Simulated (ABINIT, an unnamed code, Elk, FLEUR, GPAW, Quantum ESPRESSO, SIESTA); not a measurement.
Code comparison for NiBi (P6_3/mmc, 4 atoms in the cell)

Self-consistent single point, at a second geometry (lattice scaled by 0.98). First geometry:

```yaml
crystal:
  lattice:
    - [4.06194, 0.00000, 0.00000]
    - [-2.03097, 3.51774, 0.00000]
    - [0.00000, 0.00000, 5.17249]
  atoms:
    - { symbol: Ni, position: [0.00000, 0.00000, 0.50000] }
    - { symbol: Ni, position: [0.00000, 0.00000, 0.00000] }
    - { symbol: Bi, position: [0.33333, 0.66667, 0.25000] }
    - { symbol: Bi, position: [0.66667, 0.33333, 0.75000] }
```

Shared settings, as the unnamed code writes them: kpoints.mp_grid.grid = 10 10 7; scf.occupations.method = fermi_dirac; scf.occupations.width = 0.0073 Ry. Potentials and cutoffs stand in the table.

```
code                                                                                                                                 model  ΔF from the first geometry (meV/atom)  pressure (GPa)           cutoff
----------------  ------------------------------------------------------------------------------------------------------------------------  -------------------------------------  --------------  ---------------
ABINIT                                                                                                  LDA (PW92), PAW (JTH v2.0 LDA PAW)                                   18.8            2.33           816 eV
Elk                                  LDA (PW92), all-electron FP-LAPW, Elk's shipped species files, APW+lo basis with extra local orbitals                                   14.9               –         rgkmax 8
FLEUR                                                     LDA (Vosko-Wilk-Nusair), all-electron FLAPW (FLEUR), scalar-relativistic valence                                   21.0               –  Kmax 4.1 1/bohr
SIESTA            LDA PW92, numerical atomic orbitals TZP, PseudoDojo LDA standard norm-conserving potentials (rewritten from UPF to PSML)                                   11.3            6.23      grid 400 Ry
GPAW                                                                         LDA (Perdew-Wang 92), GPAW PAW datasets LDA (gpaw-data 1.0.1)                                   16.4            6.57           850 eV
Quantum ESPRESSO                                                                            LDA (PZ), PSlibrary PAW (LDA) pseudopotentials                                   23.3            6.68            50 Ry
unnamed                                                                                                LDA (PW92), PAW files made with PBE                                   17.7            6.69          30.9 Ry
```

For ABINIT (by 4.4 GPa) and Quantum ESPRESSO (by 1.0 GPa) the energy change implies a higher mean pressure, against the two pressures, than for the other programs: a sign of finite-basis (Pulay) stress.

A dash marks a value that a program does not give, or that is left out as unsure.

On the unnamed code's run: spin-orbit coupling is off. Spin polarisation is off.

The spread over the programs that give each value: ΔF from the first geometry within 12.0 meV/atom; pressure within 4.36 GPa.

SIESTA uses small atom-centred bases, whose incompleteness enters pressures, forces and empty levels differently from a plane-wave cutoff. Elk and FLEUR treat all electrons, but the usual bases taken here (sphere radii, linearisation, local orbitals, empty states) were not tested for convergence, so the values are no reference for the others. The unnamed code's pressure is given at a fixed set of plane waves, as the other plane-wave codes print theirs; with its correction for the finite basis it is 6.73 GPa. The same LDA comes in different parametrisations, which differ slightly. In the pressure, ABINIT (by 4.29) lies more than 1 GPa from the median of the plane-wave programs.

The starting cell comes from a database of computed structures (which also holds hypothetical and non-ambient phases and stackings), without a prior relaxation at this level. Its lattice was rescaled by a random factor within 2.5 % of one. For this run, on top of that: lattice scaled by 0.98.

Keys are those of the unnamed code.
